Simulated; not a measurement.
System: MgCl2 (R-3m, No. 166). Method: HSE06 (plane waves, PAW).

Settings: plane-wave cutoff 500 eV, 8×8×8 k mesh, gaussian smearing 0.02 eV, scalar-relativistic PAW data made under PBE.

Computed at the level's own relaxed cell.

**Question.** Predict the equilibrium volume per atom, lattice constant a, lattice parameter c and band gap.

**Answer.** 
equilibrium volume per atom: 25.74 Å³/atom
lattice constant a: 3.648 Å
lattice parameter c: 20.095 Å
band gap: 7.17 eV (on the SCF k mesh)

Measured, for comparison: band gap 7.5 eV (temperature not stated, not corrected to a static lattice; as tabulated in Aguado et al. (1999), arXiv:cond-mat/9901145).

Note: the cell comes from a level without a dispersion term, which matters for the spacing of layers, chains or molecules; the relaxation could not lower the start's symmetry, so the cell can be a saddle point above a distorted one; the volume lies 18 % above that of the published cell; the cell has widely spaced layers and the level no dispersion term, so their spacing and the moduli can rest on weak binding.

Computed values are for the static lattice.

The program is a first-principles code.
